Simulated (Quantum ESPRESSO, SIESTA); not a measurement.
A Quantum ESPRESSO input for a self-consistent single point of LaB6 (P1, 7 atoms in the cell) (DFT, PBE, plane waves, GBRV 1.5 ultrasoft (PBE) pseudopotentials):

```fortran
&CONTROL
  calculation = 'scf'
  prefix = 'scf'
  outdir = './work'
  pseudo_dir = './'
  verbosity = 'high'
  tprnfor = .true.
  tstress = .true.
/
&SYSTEM
  ibrav = 0
  nat = 7
  ntyp = 2
  ecutwfc = 40
  ecutrho = 200
  occupations = 'smearing'
  smearing = 'fermi-dirac'
  degauss = 0.0036749
/
&ELECTRONS
  conv_thr = 1.0e-11
  mixing_beta = 0.3
/
ATOMIC_SPECIES
La   138.9055  la_pbe_v1.uspp.F.UPF
B     10.8100  b_pbe_v1.4.uspp.F.UPF
ATOMIC_POSITIONS {bohr}
La   -0.015184517   -0.016455779    0.029513679
B     6.277404881    3.936635075    3.926880887
B     1.565103871    3.925099551    3.884576116
B     3.922345150    6.244869993    3.928599445
B     3.963260949    1.558292419    3.923687038
B     3.886946000    3.946687461    6.292393215
B     3.942018320    3.946758087    1.556236427
K_POINTS {automatic}
6 6 6  0 0 0
CELL_PARAMETERS {bohr}
   7.847295602     0.000000000     0.000000000
   0.000000000     7.847295602     0.000000000
   0.000000000     0.000000000     7.847295602
```

### Question
Give the SIESTA input for the same structure, mesh, smearing and functional.

### Answer
This is the input that was run; spellings and numerical settings could be chosen otherwise.

```
# files in the folder: La.psml B.psml (PseudoDojo PBE standard)
SystemName  LaB6
SystemLabel LaB6

NumberOfAtoms                7
NumberOfSpecies              2
%block ChemicalSpeciesLabel
  1 57 La
  2 5 B
%endblock ChemicalSpeciesLabel
LatticeConstant              1.0 Ang
%block LatticeVectors
     4.152610000    0.000000000    0.000000000
     0.000000000    4.152610000    0.000000000
     0.000000000    0.000000000    4.152610000
%endblock LatticeVectors
AtomicCoordinatesFormat      Ang
%block AtomicCoordinatesAndAtomicSpecies
    -0.008035300   -0.008708023    0.015617966  1
     3.321859606    2.083177570    2.078015875  2
     0.828217301    2.077073233    2.055629155  2
     2.075615667    3.304642885    2.078925297  2
     2.097267375    0.824612836    2.076325763  2
     2.056883243    2.088497063    3.329791092  2
     2.086026260    2.088534436    0.823524852  2
%endblock AtomicCoordinatesAndAtomicSpecies

XC.functional                GGA
XC.authors                   PBE
PAO.BasisSize                DZP
PAO.EnergyShift              0.005 Ry
MeshCutoff                   350 Ry
%block kgrid.MonkhorstPack
    6   0   0  0.0
    0   6   0  0.0
    0   0   6  0.0
%endblock kgrid.MonkhorstPack
OccupationFunction           FD
ElectronicTemperature        580.23 K

MaxSCFIterations             150
SCF.Mixer.Method             Pulay
SCF.Mixer.Weight             0.1
SCF.Mixer.History            6
SCF.DM.Tolerance             1.0E-05
Diag.ParallelOverK           true
WriteForces                  true
```

Basis, cutoffs, solver keys and any potentials are the target program's own. This input uses DFT, GGA PBE, numerical atomic orbitals DZP, PseudoDojo PBE standard norm-conserving potentials (rewritten from UPF to PSML).

The starting cell comes from a database of computed structures (which also holds hypothetical and non-ambient phases and stackings), without a prior relaxation at this level. Its atoms were displaced at random from the sites of space group no. 221.
